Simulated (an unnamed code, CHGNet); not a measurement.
For SiS2 (I-42d, No. 122, 6 atoms in the cell; start COD 1528804; the formula has other measured phases), the machine-learned potential CHGNet-r²SCAN (trained on r²SCAN data) gives:

- lattice parameter a = 5.539 Å
- c axis length = 8.874 Å

Problem. What does r²SCAN+rVV10 (unnamed code, PAW) give for the same quantities?

Solution. 
- lattice constant a: 5.461 Å (shrinks by 1.4 %)
- lattice parameter c: 8.728 Å (shrinks by 1.6 %)

Changes are worked out from the printed values.

Unless a cell is named, each level is at its own relaxed cell (CHGNet-r²SCAN 22.69, r²SCAN+rVV10 21.69 Å³/atom).

Caveats: the relaxation could not lower the start's symmetry, so the cell can be a saddle point above a distorted one (CHGNet-r²SCAN). The unnamed code's density-functional and Hartree–Fock values are scalar-relativistic unless marked +SOC, with PAW data made under PBE.
